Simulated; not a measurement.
Cells marked so need not be the phases stable at ambient conditions, and some may be hypothetical.

No gap correction and no spin-orbit coupling; mid-gap values are interpolated between computed energies.

A. In2Ge2O7 (Fd-3m, not sure to be the ambient phase, 22 atoms a cell, 10.5 Å³ an atom), along the normal of (110)
B. BaF2 (P6_3/mmc, not sure to be the ambient phase, 6 atoms a cell, 17.8 Å³ an atom, -3 GPa at this level), along the normal of (110)
C. LaOF (P4/nmm, not sure to be the ambient phase, 6 atoms a cell, 16.0 Å³ an atom), along the normal of (001)
D. PbS (rock salt, the ambient phase, set up in a tetragonal I4/mmm cell, 8 atoms a cell, 26.1 Å³ an atom), along the normal of (001)

Problem. Rank these by mid-gap decay constant of the slowest evanescent state (highest first), as r2SCAN gives it.

Solution. C (0.54 1/Å), B (0.51 1/Å), A (0.20 1/Å), D (0.08 1/Å)
